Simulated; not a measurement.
Step by step: reaction energy

Consider the reaction energy. Reaction: C (fcc) + 1/2 H2 (gas) → HC (rock salt). The sign is products less reactants.

HC (rock salt, Fm-3m), 2 atoms in the cell; this is a structure built by hand that this text hasn't matched to a measured one. Conventional cell: a = 3.4616 Å, b = 3.4616 Å, c = 3.4616 Å, α = 90.00°, β = 90.00°, γ = 90.00°.

C (fcc, Fm-3m), 1 atom in the cell; this is a structure built by hand that this text hasn't matched to a measured one. Conventional cell: a = b = c = 3.236 Å, α = β = γ = 90.00°.

The program with PAW potentials; structures come from PBE+D3(BJ) relaxations, nuclei static, no net charge. The program runs with its default PAW set. Other levels take these structures. The lattices are those relaxed with PBE+D3(BJ), so at other levels the solids can be strained. A dispersion term (D3(BJ), or D4 for r2SCAN) was computed beside these levels and is taken off wherever the name lacks it.

Total energies of the cells in eV, at zero smearing width. They compare only within one column; the weights balance every element.

```
cell            atoms  weight      r2SCAN
--------------  -----  ------  ----------
HC (rock salt)      2      +2  -261.64741
C (fcc)             1      −2  -246.78111
H2 (gas)            2      −1   -31.88988
```

r2SCAN: 2 × (-261.64741) − 2 × (-246.78111) − (-31.88988) = 2.157 eV; dividing by 2 gives 1.08 eV.

What follows from the r2SCAN value: Per mole of the reaction as written, 1.079 eV × 96.485 = 104.1 kJ.
